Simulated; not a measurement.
The structure below was relaxed with r2SCAN, no spin-orbit coupling.

```
HCl
1.0
    0.00000     2.26311     2.26311
    2.26311     0.00000     2.26311
    2.26311     2.26311     0.00000
H Cl
1 1
Direct
  0.00000   0.00000   0.00000
  0.50000   0.50000   0.50000
```

**Question.** Find the space group and the Wyckoff positions.

**Answer.** Space group Fm-3m (No. 225); a = 4.5262 Å, b = 4.5262 Å, c = 4.5262 Å, α = 90.00°, β = 90.00°, γ = 90.00°

```json
[
 {"atom": "H", "site": "4a", "symmetry": "m-3m", "x": "0.0000", "y": "0.0000", "z": "0.0000"},
 {"atom": "Cl", "site": "4b", "symmetry": "m-3m", "x": "0.5000", "y": "0.5000", "z": "0.5000"}
]
```

**Question.** Describe the coordination.

**Answer.** The crystal has 8 atoms in its conventional cell. Lattice parameters: a = 4.526 Å, b = 4.526 Å, c = 4.526 Å, α = 90.00°, β = 90.00°, γ = 90.00°. H is coordinated octahedrally by six Cl at 2.263 Å, and Cl octahedrally by six H at the same distance, as in rock salt. These contacts are much longer than the covalent bond of an HCl molecule.

Whether these cells are dynamically stable was not tested. The final runs are not spin-polarised. The cell was made from NaCl by this change: Na → H; the result is a model cell.
